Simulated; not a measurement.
The starting structures come from a database of crystals and need not be the phases stable at ambient conditions.

 Where the default PAW files enter, the runs use the earlier of the program's two default sets.

Consider the following.

```
Ag2S
1.0
    4.36114     0.00000     0.00000
   -1.52193     7.63901     0.00000
    0.00000     0.00000     7.40179
Ag S
8 4
Direct
  0.72895   0.20641   0.50881
  0.27105   0.79359   0.49119
  0.77105   0.29359   0.00881
  0.22895   0.70641   0.99119
  0.70176   0.55709   0.69303
  0.29824   0.44291   0.30697
  0.79824   0.94291   0.19303
  0.20176   0.05709   0.80697
  0.59915   0.85946   0.76334
  0.40085   0.14054   0.23666
  0.90085   0.64054   0.26334
  0.09915   0.35946   0.73666
```

Space group of this cell: P2_1/c. The cell is taken as given; by PBEsol its mean pressure is -5.5 GPa.

These are PBEsol (plane waves, PAW) values and carry that method's errors.

The current runs along the normal of the first two printed vectors; no spin-orbit coupling. Scaled by the factor s: all lengths (ions clamped). Meshes 8×4×4 and 8×4 across the current in all rows. Mid-gap is taken at the nearest point of an energy grid with steps of 0.06 eV: 0.45, 0.45 and 0.39 eV above the valence top, from the first row to the last.

```tsv
s	mean pressure (GPa)	slowest mid-gap decay constant κ (1/Å)
0.98	-1.7	0.154
1.00	-5.5	0.169
1.02	-8.1	?
```

**Question.** Take the slope of the slowest mid-gap decay constant κ against ln s from the two given rows, extrapolate to s = 1.02, and say what the run there gives.

**Answer.** Slope = (0.154 − 0.169) / ln 0.98 = 0.742 1/Å. The line gives 0.169 + (0.742) × ln 1.02 = 0.184 1/Å. The run gives 0.181 1/Å, close to the line. The remaining 0.003 1/Å shouldn't be read as curvature, since the coarse energy grid shifts the mid-gap point differently in each row.
